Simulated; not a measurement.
## A computed series for ZnCu2GeS4: response to strain

Consider ZnCu2GeS4 (space group I-4, No. 82).

```xyz
8
Lattice="-2.6799 2.6799 5.3253 2.6799 -2.6799 5.3253 2.6799 2.6799 -5.3253" Properties=species:S:1:pos:R:3 pbc="T T T"
Cu     0.0000     0.0000     0.0000
Cu     0.0000     2.6799     2.6626
Zn     2.6799     0.0000     2.6626
Ge     0.0000     0.0000     5.3253
S      1.3031     1.3512     4.0126
S      1.3768     1.3287    -1.3127
S      1.3512    -1.3031     6.6379
S      1.3287     3.9831     1.3127
```

Cartesian axes are those of the cell as printed.

Strains are applied to the cell and any free atomic positions relax; under biaxial strain the out-of-plane vector relaxes too.

Calculations: PBE, scalar-relativistic without spin-orbit coupling, earlier PAW set.

Notes on the quantities. pressure: mean of the normal stresses, compression positive; energy relative to the base: free energy F.

```csv
variant,pressure,band gap,volume per atom,energy relative to the base,width of the top valence band
base,0.00 GPa,0.47 eV,19.12 Å³,0 meV/atom,0.86 eV
"biaxial strain −1.47 %, plane normal [001], relaxed out of plane",0.95 GPa,0.54 eV,18.88 Å³,+2.5 meV/atom,0.81 eV
"biaxial strain −0.55 %, plane normal [001], relaxed out of plane",0.35 GPa,0.49 eV,19.03 Å³,+0.3 meV/atom,0.84 eV
isotropic strain −5.75 %,19.93 GPa,1.20 eV,16.01 Å³,+163 meV/atom,1.27 eV
```

Stability against distortions was not tested. The final runs are not spin-polarised.
